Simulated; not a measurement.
**Mg2Ge: response to strain**

The parent structure is Mg2Ge in the anti-fluorite structure (space group Fm-3m, No. 225; a = 6.3644 Å). Axes: x, y, z lie along the cube axes.

Strains are applied to the cell and any free atomic positions relax; under biaxial strain the out-of-plane vector relaxes too.

Computed with PBEsol (PAW, without spin-orbit coupling).

Notes on the quantities. energy relative to the base: free energy F; pressure: mean of the normal stresses, compression positive.

```tsv
case	band gap	energy relative to the base	shortest interatomic distance	pressure
base	0.08 eV	0 meV/atom	275.6 pm	0.0 GPa
biaxial strain −2.50 %, plane normal [111], relaxed out of plane	zero	+11 meV/atom	270.3 pm	2.3 GPa
biaxial strain −2.08 %, plane normal [111], relaxed out of plane	zero	+7.6 meV/atom	271.1 pm	1.9 GPa
biaxial strain −1.67 %, plane normal [111], relaxed out of plane	zero	+4.8 meV/atom	272.0 pm	1.5 GPa
biaxial strain −0.83 %, plane normal [111], relaxed out of plane	zero	+1.2 meV/atom	273.8 pm	0.7 GPa
biaxial strain −0.42 %, plane normal [111], relaxed out of plane	0.06 eV	+0.3 meV/atom	274.7 pm	3.5 kbar
biaxial strain +0.42 %, plane normal [111], relaxed out of plane	0.07 eV	+0.3 meV/atom	275.3 pm	-3.3 kbar
biaxial strain +0.83 %, plane normal [111], relaxed out of plane	zero	+1.1 meV/atom	275.0 pm	-0.7 GPa
biaxial strain +1.25 %, plane normal [111], relaxed out of plane	zero	+2.5 meV/atom	274.7 pm	-1.0 GPa
biaxial strain +2.08 %, plane normal [111], relaxed out of plane	zero	+6.8 meV/atom	274.2 pm	-1.6 GPa
```

No phonon test of stability was made. The final runs are not spin-polarised. Gaps under 0.05 eV, about the width of the smearing, are given as zero. The zero or small gap of Mg2Ge can change with the level of theory.
